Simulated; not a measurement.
CdSe in the zinc blende type, held in plane at the (001) lattices named and relaxed along the normal at PBE; tensile side. Left out are strains over 5 %, unequal in-plane strains and gaps under 0.1 eV.

Computed with PBE (plane waves to 420 eV, PAW). Spin–orbit coupling is left out; with elements this heavy it can move edges by tenths of an eV.

| in-plane lattice of | in-plane strain (%) | PBE gap (eV) |
|---|---|---|
| GaSb | 0.4200 | 0.47 |
| CdSe +1 % | 1.010 | 0.44 |
| HgSe | 1.060 | withheld |
| CdSe +2 % | 2.010 | 0.38 |
| CdSe +3 % | 3.010 | 0.33 |
| CdTe -3 % | 3.610 | 0.29 |
| CdTe -2 % | 4.680 | 0.24 |

Q: Fit y = a + b x to the rows shown by least squares, with x the second column and y the third, and predict the withheld row.

A: The fit gives a = 0.493 and b = -0.0547, with a root-mean-square miss of 0.003 on the rows shown. At x = 1.060 it predicts 0.43; the run gives 0.43 too, so the two agree to the digits shown.
